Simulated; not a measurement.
HfS$_{2}$ (P-3m1), the program with r2SCAN+D4 with spin-orbit coupling, rigid bands. Band gap 1.43 eV, N_c = 8.54e19 cm⁻³ and N_v = 1.66e20 cm⁻³ at 300 K, conductivity masses along z (a = (3.64, 0.00, 0.00) Å; b = (-1.82, 3.15, 0.00) Å; c = (0.00, 0.00, 5.97) Å) of 2.60 mₑ (electrons) and 0.390 mₑ (holes). Take k_BT = 0.02585 eV.

Q: Find the intrinsic carrier density and the intrinsic Fermi level.

A: n_i = √(N_c N_v) exp(−E_g/2k_BT) = 1.19e20 × exp(−27.66) = 1.2e8 cm⁻³. The level lies (k_BT/2) ln(N_v/N_c) = 9 meV from mid-gap (positive towards the conduction band). Each 0.1 eV added to the gap lowers n_i by a factor of 6.9.

Q: A film of it is 2 nm thick, with its normal along the direction named. Estimate the confinement energies in an infinite well.

A: ħ²π²/(2m t²) = 0.376 eV·nm²/(m/mₑ × t²) gives 36.2 meV for electrons and 241 meV for holes, so the gap would widen to about 1.71 eV. Finite barriers and nonparabolic bands lower this, and with several valleys or bands the heaviest mass along the normal sets the lowest level, not this average.

Q: What built-in voltage has an abrupt junction with N_A = 1e16 and N_D = 1e18 cm⁻³, all dopants ionised?

A: V_bi = E_g/e − (k_BT/e) ln(N_c N_v/(N_A N_D)) = 1.43 − 0.02585 × 14.16 = 1.06 V, for the computed gap.

Rigid bands with the computed gap; masses take one relaxation time for all states. Geometry: cell and atoms relaxed with r2SCAN+D4.

Computed structure with no diffraction record at hand here (it may be known, metastable or hypothetical): HfS2 (P-3m1).
